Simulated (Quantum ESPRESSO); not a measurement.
**Input and output of a self-consistent single point for BRh (P1, 4 atoms in the cell) (Quantum ESPRESSO)**

Level of theory: LDA (PZ), GBRV 1.5 ultrasoft (LDA) pseudopotentials (plane waves; Quantum ESPRESSO 7.5).

The input file:

```fortran
&control
    calculation = 'scf',
    prefix = 'scf',
    outdir = './work',
    pseudo_dir = './',
    tprnfor = .true.,
    tstress = .true.,
/
&system
    ibrav = 0,
    nat = 4,
    ntyp = 2,
    ecutwfc = 40,
    ecutrho = 320,
    occupations = 'smearing',
    smearing = 'gaussian',
    degauss = 0.019992,
/
&electrons
    conv_thr = 1.0e-11,
    mixing_beta = 0.3,
/
ATOMIC_SPECIES
B     10.8100  b_lda_v1.4.uspp.F.UPF
Rh   102.9055  rh_lda_v1.4.uspp.F.UPF
CELL_PARAMETERS angstrom
   3.3770700000     0.0000000000     0.0000000000
  -1.6885350000     2.9246280000     0.0000000000
   0.0000000000     0.0000000000     4.0956800000
ATOMIC_POSITIONS alat
B     0.0021655000    0.0151770931   -0.0044048568
B    -0.0156530000    0.0041014957    0.6082195225
Rh    0.4919445000    0.2709403397    0.9075872710
Rh    0.0215425000    0.5758054877    0.3077845179
K_POINTS automatic
8 8 6  0 0 0
```

The program printed (abridged):

```
     G-vector sticks info
     --------------------
     sticks:   dense  smooth     PW     G-vecs:    dense   smooth      PW
     Sum         913     439    139                26421     9325    1607

     bravais-lattice index     =            0
     lattice parameter (alat)  =       6.3817  a.u.
     unit-cell volume          =     272.9816 (a.u.)^3
     number of atoms/cell      =            4
     number of atomic types    =            2
     number of electrons       =        36.00
     number of Kohn-Sham states=           22
     kinetic-energy cutoff     =      40.0000  Ry
     charge density cutoff     =     320.0000  Ry
     scf convergence threshold =      1.0E-11
     mixing beta               =       0.3000
     number of iterations used =            8  plain     mixing
     Exchange-correlation=  SLA  PZ   NOGX NOGC
                           (   1   1   0   0   0   0   0)

     crystal axes: (cart. coord. in units of alat)
               a(1) = (   1.000000   0.000000   0.000000 )
               a(2) = (  -0.500000   0.866025   0.000000 )
               a(3) = (   0.000000   0.000000   1.212791 )

     reciprocal axes: (cart. coord. in units 2 pi/alat)
               b(1) = (  1.000000  0.577350 -0.000000 )
               b(2) = (  0.000000  1.154701  0.000000 )
               b(3) = (  0.000000 -0.000000  0.824544 )

     ./b_lda_v1.4.uspp.F.UPF
     Pseudo is Ultrasoft + core correction, Zval =  3.0
     Using radial grid of  781 points,  4 beta functions with:
     Q(r) pseudized with  8 coefficients,  rinner =    1.100   1.100   1.100

     ./rh_lda_v1.4.uspp.F.UPF
     Pseudo is Ultrasoft + core correction, Zval = 15.0
     Using radial grid of  969 points,  7 beta functions with:
     Q(r) pseudized with  8 coefficients,  rinner =    1.200   1.200   1.200
                                                       1.200   1.200

     atomic species   valence    mass     pseudopotential
     B                 3.00    10.81000     B ( 1.00)
     Rh               15.00   102.90550     Rh( 1.00)

     No symmetry found

   Cartesian axes

     site n.     atom                  positions (alat units)
         1        B      tau(   1) = (   0.0021655   0.0151771  -0.0044049  )
         2        B      tau(   2) = (  -0.0156530   0.0041015   0.6082195  )
         3        Rh     tau(   3) = (   0.4919445   0.2709403   0.9075873  )
         4        Rh     tau(   4) = (   0.0215425   0.5758055   0.3077845  )

     number of k points=   196  Gaussian smearing, width (Ry)=  0.0200

     Number of k-points >= 100: set verbosity='high' to print them.

     Dense  grid:    26421 G-vectors     FFT dimensions: (  40,  40,  45)

     Smooth grid:     9325 G-vectors     FFT dimensions: (  25,  25,  32)

     Initial potential from superposition of free atoms

     starting charge      34.9994, renormalised to      36.0000

     negative rho (up, down):  1.047E-01 0.000E+00

     Self-consistent Calculation

     iteration #  1     ecut=    40.00 Ry     beta= 0.30
     Davidson diagonalization with overlap
     ethr =  1.00E-02,  avg # of iterations =  2.0

     negative rho (up, down):  1.086E-01 0.000E+00

     total energy              =    -354.98326989 Ry
     estimated scf accuracy    <       2.54226387 Ry

     iteration #  2     ecut=    40.00 Ry     beta= 0.30
     Davidson diagonalization with overlap
     ethr =  7.06E-03,  avg # of iterations =  2.0

     negative rho (up, down):  1.084E-01 0.000E+00

     total energy              =    -355.55714489 Ry
     estimated scf accuracy    <       0.09931667 Ry

     iteration #  3     ecut=    40.00 Ry     beta= 0.30
     Davidson diagonalization with overlap
     ethr =  2.76E-04,  avg # of iterations =  1.8

     negative rho (up, down):  1.089E-01 0.000E+00

     total energy              =    -355.56347985 Ry
     estimated scf accuracy    <       0.01132732 Ry

   [... 9 blocks of this kind left out ...]

     iteration # 13     ecut=    40.00 Ry     beta= 0.30
     Davidson diagonalization with overlap
     ethr =  6.37E-13,  avg # of iterations =  3.2

     negative rho (up, down):  1.092E-01 0.000E+00

     total energy              =    -355.56694932 Ry
     estimated scf accuracy    <          4.0E-11 Ry

     iteration # 14     ecut=    40.00 Ry     beta= 0.30
     Davidson diagonalization with overlap
     ethr =  1.11E-13,  avg # of iterations =  2.1

     negative rho (up, down):  1.092E-01 0.000E+00

     End of self-consistent calculation

     Number of k-points >= 100: set verbosity='high' to print the bands.

     the Fermi energy is    18.4194 ev

!    total energy              =    -355.56694932 Ry
     estimated scf accuracy    <          7.5E-12 Ry
     smearing contrib. (-TS)   =      -0.00154597 Ry
     internal energy E=F+TS    =    -355.56540335 Ry

     The total energy is F=E-TS. E is the sum of the following terms:
     one-electron contribution =     -66.00710560 Ry
     hartree contribution      =      61.83377875 Ry
     xc contribution           =     -65.69974639 Ry
     ewald contribution        =    -285.69233011 Ry

     convergence has been achieved in  14 iterations

     negative rho (up, down):  1.092E-01 0.000E+00

     Forces acting on atoms (cartesian axes, Ry/au):

     atom    1 type  1   force =     0.00207934   -0.02489725    0.00708354
     atom    2 type  1   force =     0.02504880   -0.01273228   -0.00186285
     atom    3 type  2   force =     0.01435444    0.03536249    0.01000194
     atom    4 type  2   force =    -0.04148258    0.00226704   -0.01522263

     Total force =     0.070581     Total SCF correction =     0.000004

     negative rho (up, down):  1.092E-01 0.000E+00
          total   stress  (Ry/bohr**3)                   (kbar)     P=      -90.38
  -0.00066209  -0.00008729   0.00000361          -97.40      -12.84        0.53
  -0.00008729  -0.00060447   0.00004233          -12.84      -88.92        6.23
   0.00000361   0.00004233  -0.00057655            0.53        6.23      -84.81

   JOB DONE.
```

The run converged in 14 iterations.

The starting cell comes from a database of computed structures (which also holds hypothetical and non-ambient phases and stackings), without a prior relaxation at this level. Its atoms were displaced at random from the sites of space group no. 194. Spin polarisation is off. With a pressure of about -9 GPa the cell is away from its equilibrium volume at this level. Forces in this geometry exceed 1 eV/Å.

Cost on one core of a shared machine: roughly 2 min.
